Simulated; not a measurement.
A stack in vacuum: Y-slab (√7×√7) on WSe2 (3×3), started at antiparallel, shifted by (1/3,2/3) (WSe2 trigonal-prismatic (1H); layers strained to one cell); the local minimum reached from a single starting spacing, and another start can end elsewhere.

Level of theory: PBE+D3(BJ) (plane waves to 420 eV, PAW). Spin–orbit coupling is left out; with elements this heavy it can move edges by tenths of an eV. Its k-point mesh 4×4×1, Fermi–Dirac width 0.05 eV. A dipole correction is on.

Problem. Predict its spacing, binding and band alignment.

Solution. 
| Quantity | Value |
|---|---|
| gap between facing atomic planes | 2.40 Å |
| step of the vacuum level across the stack (top less bottom) | -0.71 eV |
| in-plane strain of Y-slab against the same thin slab relaxed alone | +5.1 % |
| interaction energy of the frozen layers | -89.5 meV/Å² |
| interaction energy without the D3 term at this geometry | -48.8 meV/Å² |
| work functions of the lower and upper faces | 3.90 and 3.19 eV |
| estimate of the barrier from a rigid shift of the sheet's edges | withheld, since binding this strong or this close can mix the sheet's bands with the metal's |
| work function of the free Y-slab face | 3.22 eV |
| electron barrier by the Schottky–Mott rule, from the layers frozen as in the stack | -0.24 eV |
